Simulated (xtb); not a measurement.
xtb 6.7.1, GFN2-xTB: W(NtBu)(S)(Br)2 (CC(C)(C)[N]=[W](=[S])([Br])[Br]), 18 atoms. The geometry is a generated start, not checked to be a minimum at this level.

| Item | Value |
|---|---|
| run flags | --grad |
| method | GFN2-xTB |
| --acc | 1 (default) |
| --etemp (K) | 300 (default) |
| basis functions | 69 |
| valence electrons | 56 |

```xyz
18

W     -0.2829     0.4771     2.4893
N     -0.5808     0.2735     0.7553
C     -0.1118    -0.0546    -0.5314
C     -1.2042     0.0632    -1.6039
C      1.0520     0.9112    -0.8354
C      0.4096    -1.5042    -0.4458
H     -0.8041    -0.2113    -2.5757
H     -2.0348    -0.5968    -1.3636
H     -1.5737     1.0852    -1.6487
H      1.5112     0.6692    -1.7896
H      0.6804     1.9349    -0.8668
H      1.7977     0.8325    -0.0397
H      0.8529    -1.8079    -1.3900
H      1.1590    -1.5667     0.3480
H     -0.4131    -2.1764    -0.2044
S      1.8246     0.0827     2.9079
Br    -0.7213     2.7594     3.1021
Br    -1.5605    -1.1711     3.6924
```

Charge 0 and multiplicity 1 are set for this test and not shown to be the ground state.

One run each on 1 thread. Values of broydamp tried: 0.02, 0.05, 0.1, 0.2, 0.4 (default), 0.6, 0.8, 1.

Problem. Predict the course of the SCC iterations along this series.

Solution. Fewest SCC iterations, within one of each other: 0.1 with 24, 0.2 with 25, 0.4 (default) with 25. The count rises to 38 at 0.02. All converge to one solution.

```json
[
 {"broydamp": "0.02", "SCC iterations": "38", "end": "same solution"},
 {"broydamp": "0.05", "SCC iterations": "30", "end": "same solution"},
 {"broydamp": "0.1", "SCC iterations": "24", "end": "same solution"},
 {"broydamp": "0.2", "SCC iterations": "25", "end": "same solution"},
 {"broydamp": "0.4 (default)", "SCC iterations": "25", "end": "same solution"},
 {"broydamp": "0.6", "SCC iterations": "27", "end": "same solution"},
 {"broydamp": "0.8", "SCC iterations": "28", "end": "same solution"},
 {"broydamp": "1", "SCC iterations": "28", "end": "same solution"}
]
```
